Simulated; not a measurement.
Base system: BeS in the zinc blende structure (space group F-43m, No. 216; a = 4.876 Å). Axes: x, y, z lie along the cube axes.

Method: DFT with PBE, PAW potentials and a 420 eV plane-wave cutoff, without spin-orbit coupling.

Strains are applied to the cell and any free atomic positions relax; under biaxial strain the out-of-plane vector relaxes too.

One change was made to it. Results:

```tsv
quantity	base	after
smallest direct gap	5.61 eV	5.09 eV
energy relative to the base (free energy F)	0 meV/atom	+14 meV/atom
valence-band top at Γ (three highest levels, from the VBM)	0.00, 0.00, 0.00 eV	0.00, 0.00, -0.30 eV
```

### Question
Name the change that was made.
A. biaxial strain −2.50 %, plane normal [111], relaxed out of plane
B. biaxial strain −0.83 %, plane normal [111], relaxed out of plane
C. biaxial strain −0.42 %, plane normal [111], relaxed out of plane
D. biaxial strain +0.83 %, plane normal [111], relaxed out of plane

### Answer
A, biaxial strain −2.50 %, plane normal [111], relaxed out of plane. For comparison, the energy relative to the base in the other runs: biaxial strain −0.42 %, plane normal [111], relaxed out of plane gives +0.4 meV/atom; biaxial strain +0.83 %, plane normal [111], relaxed out of plane gives +1.4 meV/atom; biaxial strain −0.83 %, plane normal [111], relaxed out of plane gives +1.4 meV/atom.

Whether these cells are dynamically stable was not tested.
